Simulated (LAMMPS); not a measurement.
MD of CeO2 (fluorite) with 30 % of Ce sites La at zero pressure over temperature, 730 atoms (Ce180La76O474: vacant O sites balance the charge of La); each row names its start.

Method: classical MD, Buckingham potential of Lewis and Catlow, J. Phys. C 18, 1149 (1985), first set, used with rigid ions (no shells), PPPM sums, short-range terms cut at 10 Å, modified for these runs by an r^-4 repulsive force inside the short-range force's maximum; code LAMMPS.

```csv
"T (K), start",state,volume,enthalpy,"first peak of g(r), Ce-O",coordination number of La by O,D(O)
"1200, crystal","crystal in place, with slow hops of O within 100 ps",15.268 ± 0.004 Å³/atom,-31.5959 ± 0.0006 eV/atom,"2.22 Å, height 5.5",7.63 (counted to 3.58 Å),-
"1500, crystal","crystal in place, with slow hops of O within 100 ps",15.386 ± 0.002 Å³/atom,-31.512 ± 0.001 eV/atom,"2.22 Å, height 5.3",7.63 (counted to 3.58 Å),-
"2000, crystal",superionic: O diffuses in a host lattice that stays in place,15.583 ± 0.004 Å³/atom,-31.378 ± 0.002 eV/atom,"2.21 Å, height 4.7",7.67 (counted to 3.58 Å),(2.3 ± 0.1) × 10^-6 cm²/s
"2500, crystal",superionic: O diffuses in a host lattice that stays in place,15.797 ± 0.004 Å³/atom,-31.235 ± 0.001 eV/atom,"2.18 Å, height 4.6",7.66 (counted to 3.66 Å),(6.2 ± 0.2) × 10^-6 cm²/s
```

Caution: the potential ionic pair potential lewis1985a is fitted to static crystal properties with a polarisable anion, which is rigid here.

Caution: the random arrangement on this lattice is imposed, and need not be a phase that exists in equilibrium. Each row has its own arrangement; their relaxed energies at 0 K run from -31.881 to -31.854 eV/atom, a scatter that the errors of the enthalpies leave out.

Caution (rows 2000, crystal; 2500, crystal): a run this short can hold a crystal over, or a liquid under, the potential's own melting point, which these runs don't give.

States go by the mean squared displacement: a species diffuses where it passes 1.5 Å², still rises and gives D over 1e-6 cm²/s; a crystal has left its structure where atoms lie 0.35 Å off their sites on average or a cubic box changes its shape by 3 %, or the axial ratios of another lie 8 % off the starting cell's, which the potential's own relaxation can also do.

Errors of D are the spread over four groups of atoms in one short run; a floor of about 5 %, a picked value, is safer.

Uncertainties are statistical and leave out the potential's own error.
